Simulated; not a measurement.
**Ga(P,As,Sb): Ga8As5PSb2**

A 16-atom cell of Ga(P,As,Sb) started in the zinc blende structure, site fractions P 0.125, As 0.625, Sb 0.250, short-range order -0.18 among the nearest mixed sites (0 is random, a negative value favours unlike neighbours), space group Imm2 at the end, an ordered arrangement that its symmetry holds.

The mixing enthalpy is taken against the end members in the zinc blende type, relaxed in the same cell and mesh.

Methods: PBE (plane waves to 420 eV, PAW). Scalar-relativistic, without spin–orbit coupling; with elements this heavy it can move edges by tenths of an eV. Its k-point mesh 4×4×4, Fermi–Dirac width 0.01 eV.

- volume per atom: 24.89 Å³
- As–Ga bonds (within 1.22 times the sum of covalent radii): 2.511 Å on average, from 2.466 to 2.555 (20)
- Ga–Sb bonds (within 1.22 times the sum of covalent radii): 2.613 Å on average, from 2.598 to 2.632 (8)
- Ga–P bonds (within 1.22 times the sum of covalent radii): 2.458 Å on average, from 2.440 to 2.476 (4)
- mixing enthalpy per site of the mixed sublattice: 73 meV
- departure of the mean lattice parameter from Vegard's line: under 0.15 %, inside the noise of the relaxations

```yaml
crystal:
  lattice:
    - [0.00000, 5.84151, 5.84151]
    - [5.84347, 0.00420, 5.83731]
    - [5.84347, 5.83731, 0.00420]
  atoms:
    - { symbol: Ga, position: [0.98994, 0.01006, 0.01007] }
    - { symbol: Ga, position: [0.98737, 0.99877, 0.49877] }
    - { symbol: Ga, position: [0.99498, 0.49549, 0.99549] }
    - { symbol: Ga, position: [0.98994, 0.51007, 0.51006] }
    - { symbol: Ga, position: [0.50360, 0.00120, 0.99160] }
    - { symbol: Ga, position: [0.51509, 0.99877, 0.49877] }
    - { symbol: Ga, position: [0.51404, 0.49549, 0.99549] }
    - { symbol: Ga, position: [0.50360, 0.49160, 0.50120] }
    - { symbol: As, position: [0.12496, 0.12494, 0.12538] }
    - { symbol: Sb, position: [0.12507, 0.12493, 0.62493] }
    - { symbol: Sb, position: [0.12536, 0.62464, 0.12464] }
    - { symbol: As, position: [0.12496, 0.62538, 0.62494] }
    - { symbol: As, position: [0.62472, 0.12494, 0.12538] }
    - { symbol: P, position: [0.62581, 0.12419, 0.62419] }
    - { symbol: As, position: [0.62584, 0.62416, 0.12416] }
    - { symbol: As, position: [0.62472, 0.62538, 0.62494] }
```
